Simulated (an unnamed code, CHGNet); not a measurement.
# How the equilibrium volume per atom of TeO2 (Pbca, No. 61; start mp-2125; cell taken from a computed entry) moves with the method

No measured value is used here.

```tsv
level (code)	value (Å³/atom)
CHGNet-r²SCAN	15.42
LDA (unnamed code)	14.31
PBE (unnamed code)	…
PBE-D3(BJ) (unnamed code)	15.35
PBE-D4 (unnamed code)	15.22
r²SCAN (unnamed code)	…
r²SCAN+rVV10 (unnamed code)	15.24
```

Problem. Some entries are withheld; supply them.

Solution. 
- PBE (unnamed code), value (Å³/atom): 16.75
- r²SCAN (unnamed code), value (Å³/atom): 15.93

CHGNet-r²SCAN, LDA, PBE, PBE-D3(BJ), PBE-D4, r²SCAN, r²SCAN+rVV10: the relaxation could not lower the start's symmetry, so the cell can be a saddle point above a distorted one. The unnamed code's density-functional and Hartree–Fock values are scalar-relativistic unless marked +SOC, with PAW data made under PBE.

Machine-learned potentials (CHGNet-r²SCAN) are trained on DFT data: a solid inside that data is no test of them.

A start named mp-… is a Materials Project structure, which need not be a measured phase.
